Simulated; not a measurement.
By PBEsol, the system below comes out a metal.

Without scattering a metal conducts by its projected Fermi surface.

Consider the following.

```
TaC
1.0
    3.22240     0.00000     0.00000
    0.00000     3.22240     0.00000
    1.61120    -1.61120     2.27858
Ta C
1 1
Direct
  0.00000   0.00000   0.00000
  0.50000   0.50000   0.00000
```

Space group of this cell: Fm-3m, rock salt. The cell is strained (all lengths scaled by 1.02); by PBEsol its mean pressure is -22.9 GPa.

The current flows along the normal of the first two printed cell vectors, the (001) plane of the conventional cell. No spin-orbit coupling; the value is a mean over 0.1 eV about the Fermi level.

Predict the ballistic conductance per area from PBEsol run with an electronic-structure code.

0.88 × 10¹⁵ S/m² for both spins.
